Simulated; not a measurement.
**AlRu: point defects**

Take an 18-atom supercell of AlRu in the CsCl type structure (space group Pm-3m, No. 221; a = 2.9763 Å) at its relaxed geometry as the base.

One neutral defect a cell, atoms relaxed at fixed cell.

Computed with PBEsol (plane waves to 420 eV, PAW, scalar-relativistic without spin-orbit coupling).

| variant | pressure | largest displacement of a host atom from its site in the perfect cell |
|---|---|---|
| perfect supercell | 0.0 GPa | – |
| Ru interstitial (started 1.59 Å from the nearest host atom) | 25.2 GPa | 0.72 Å |
| Ru interstitial (started 1.66 Å from the nearest host atom) | 25.3 GPa | 0.72 Å |
| Al interstitial (started 1.59 Å from the nearest host atom) | 21.2 GPa | 1.03 Å |

The cell is small, so the values are those of an ordered compound at a high defect concentration; dilute-limit values will differ. No symmetry held the atoms at the start (space group P1). The two Ru starts relaxed to the same energy, so their rows show the same defect and the small difference in pressure means nothing. The final runs are not spin-polarised.

The program is a first-principles code.
